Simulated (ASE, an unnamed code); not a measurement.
A thermal frame of CoSi2, cell Co32Si64, held well above this temperature first [in the CHGNet run: it was liquid; mean temperature 1756 K (target 1730 K); density 4.46 g/cm³, volume +11 % from the start crystal's; mean pressure 0.6 GPa against a target of 0], from MD with the machine-learned potential CHGNet 0.3.0 in ASE at 1730 K. These are PBE (plane waves, PAW; the unnamed code) values and carry that method's errors.

* **plane-wave cutoff**: 420 eV
* **k-points**: one point, (1/4, 1/4, 1/4)
* **Fermi-Dirac width**: 0.149 eV
* **spin**: not polarised; no spin-orbit coupling

A check of the k-sampling: on the last frame of the same run a denser mesh moved the PBE forces by 0.038 eV/Å rms, the static pressure by -0.01 GPa and the free energy by 0 meV/atom.

```xyz
96
Lattice="11.1065 0.0000 0.0000 0.0000 11.1065 0.0000 0.0000 0.0000 11.1065" Properties=species:S:1:pos:R:3:forces:R:3 pbc="T T T"
Co    1.0683   -3.2112    3.4624   0.255  -0.589  -0.481
Si   -2.2953    2.6629    5.2609   0.183  -0.895  -0.684
Si    6.2402   -1.5506    4.5711  -1.300   1.640  -0.101
Co   -0.3382    2.6374    6.4056  -0.654  -0.124  -0.428
Si   -1.8340    0.3145    0.1465   0.964  -0.227  -0.655
Si    1.1215    5.5943    2.4045   0.399   2.031   0.490
Co    4.4257    1.9340    1.8347  -2.234   0.802   0.379
Si    5.0898    8.8014    0.3869  -0.770   0.554   0.968
Si    4.1858   -0.3087    3.0528   2.717   1.104   1.367
Co    2.7529    3.2231   -1.3642  -0.154  -0.351   1.135
Si    2.5910    2.4707    3.4464  -0.363   0.566  -0.582
Si    0.4474    3.5544    4.6829   0.922   0.293   1.144
Co    0.2149   -1.4190    7.0897  -0.012   0.444   0.724
Si   -1.3816    3.2631    8.1172  -2.619   0.335   1.535
Si    2.6764    1.4304   11.1587   0.118  -1.295  -0.248
Co    0.7924   -0.2850   11.2378   0.990   0.853  -0.677
Si    1.5567   -4.0685   10.5666  -0.344   0.517   1.013
Si    1.5287    2.5491    7.7518   1.442  -0.797   1.421
Co    6.2471    0.8902    7.8878  -1.619  -1.584   2.564
Si    4.5816    2.7028    8.7236   1.433  -1.797   0.633
Si    2.0956    0.0475    6.9440  -1.515  -0.094   0.291
Co    2.2021    2.2093    5.8233   0.690   0.773  -1.681
Si    4.0699   -1.1970    8.2062   0.790   0.051   0.087
Si    1.6162    5.4874    8.8197   1.217  -0.453  -0.283
Co   -0.4260    6.7288    1.0888   2.667   0.206   0.876
Si    3.1506    9.0205    2.1848   0.191  -0.743  -0.788
Si    0.8436    6.1736    6.4554  -0.214   1.117   0.445
Co    3.2167    5.1568    3.3223  -0.558  -0.323   0.574
Si   -0.9904    5.7120   -0.8093   0.448  -0.011   0.197
Si    2.7834    9.4116   -0.7586  -0.520   0.397   0.510
Co    7.4211    7.7030    4.6248   0.868  -1.965  -0.777
Si    5.3296    6.7522   -0.8042  -1.057  -0.089  -1.256
Si    3.6069    7.3894    3.8025  -1.397  -0.632  -2.558
Co    3.2625    5.4448   -0.4862  -0.273   0.905  -0.995
Si    2.8324    4.4964    5.5758  -0.333   0.075  -0.199
Si    4.7054    8.2426    5.5432   0.482  -0.292   2.171
Co   -1.0344    5.4967    8.0893   0.304   1.519   1.299
Si   -1.4085    8.8512   14.1776   0.968   0.015   0.328
Si   -3.2380    5.0388    8.7078  -0.086  -0.810  -0.595
Co    0.4896    7.4462    8.5665   0.993   0.464  -0.550
Si   -1.1751    4.9585    6.0809  -0.135  -0.893  -1.753
Si    2.3140    3.5492   12.2956   1.317   0.862  -0.595
Co    0.4539    3.6628    9.1555  -1.636   1.081   2.153
Si    7.3822    7.1229    6.8918  -0.433   0.774   0.731
Si    5.7874    6.4637    3.2811   0.741   0.021   1.311
Co    2.9095    6.7496    5.7282  -0.629   0.371   0.679
Si    4.1725    5.9765   12.5866  -2.703   0.785  -0.711
Si    4.3967   12.0270    6.2967  -0.216   0.760   0.005
Co    8.0397   -1.6885   -0.3712  -0.423   1.254  -1.365
Si    5.3764    4.6653    7.9780   1.991   1.803   0.353
Si    2.2938    0.3930    4.5396  -0.380  -1.267   0.048
Co    0.4773    3.6252    2.6691  -0.108  -1.774  -2.877
Si    6.3691   -1.2110    7.0139   0.317   0.212  -0.327
Si    9.0489    3.9649    2.9234  -0.148   0.415   0.755
Co    9.4376    2.4093    1.4016   0.901  -1.077   0.642
Si    6.0085    1.6657    3.4280  -0.280   0.155  -0.354
Si    8.0080    0.9956    2.0446  -3.648  -0.634   0.482
Co    8.1366   -0.9932    3.7923   0.616   1.429  -0.483
Si   11.2997    0.9530    1.9680  -0.695   0.083   0.714
Si    9.5338    0.7634    3.6293   1.754   0.576   1.651
Co    3.3319    0.8583    8.6268  -0.382   0.659   0.287
Si    4.9362    3.9821   10.9218   0.171  -1.422   0.352
Si    6.0241   -0.6988    9.9630  -0.393   3.108   0.912
Co    7.1295    2.9884    9.1006   0.486   0.027  -0.344
Si    8.2796    0.7504    9.1416  -0.549   0.167  -0.689
Si    3.9357    6.6727    8.0910  -0.047  -0.254  -0.068
Co    4.4578    3.4105    6.5367   0.223  -1.539  -0.555
Si    6.6447    2.1261    6.3533   0.656   2.346  -2.189
Si   11.1380    1.6803    9.9308   0.350  -1.854   0.737
Co    6.9757    3.4787    4.1712   2.831  -0.538   0.548
Si   11.4921   -1.4921    9.3968  -0.433  -0.267  -0.319
Si    8.5703    3.4069   10.8556  -2.645  -2.126  -3.149
Co    5.3218    4.2834    2.1159   0.857  -1.128   1.018
Si   11.8693    9.5172    5.0245   0.827  -0.175  -0.986
Si    7.7780    5.4552    5.2425  -0.696  -0.473  -0.968
Co    2.2968   11.4529    2.3081  -0.207   0.417  -1.234
Si    7.2953    9.6697    1.8551  -0.409  -0.509  -2.007
Si    5.7496   11.5529    1.1344   0.562  -0.668  -1.234
Co    9.6928    7.3383    6.2166  -0.079   0.128   0.462
Si    8.9382    7.6832    0.4489  -0.610   1.026  -1.272
Si    8.5419    6.6829    2.3824  -1.027  -0.775   2.755
Co   10.0840    9.5802    1.1334   0.497  -0.437  -0.961
Si   10.9380    3.5591    0.4729   1.451   1.765  -1.331
Si    9.8023   12.0039    7.1803   0.125  -2.555   0.524
Co    5.3559    6.1011    6.1666   0.713  -0.301   0.254
Si    6.4992    8.5098    8.9930   0.848  -1.722  -0.986
Si    1.1526    8.6005   12.3351  -1.911   0.784  -0.406
Co    7.7573    6.9040    9.7998   0.399  -0.349   0.264
Si    9.4051    9.6993    5.5808   0.060  -0.515   0.177
Si    5.0915   15.2638    4.5801  -1.499   1.388  -0.520
Co    8.9220    9.6913    7.7110  -1.986   4.289  -0.293
Si   13.4797    8.6183    7.3017  -1.313  -1.557  -0.588
Si   10.2529    6.8293    3.9765   0.425  -0.943   1.199
Co    8.6697    5.0428    0.9183   0.176   1.617   0.664
Si    9.4845    7.9528    8.4461   0.142  -2.961   1.981
Si    6.4256    5.9187   12.0836   3.166  -1.179   0.291
```

| Property | Value |
|---|---|
| free energy on this k-sampling (the code's own zero, frozen cores included) | -204714.4 eV |
| static pressure (no kinetic part) | 1.44 GPa |
| rms force component | 1.153 eV/Å |
| largest force | 4.74 eV/Å on atom 91 |
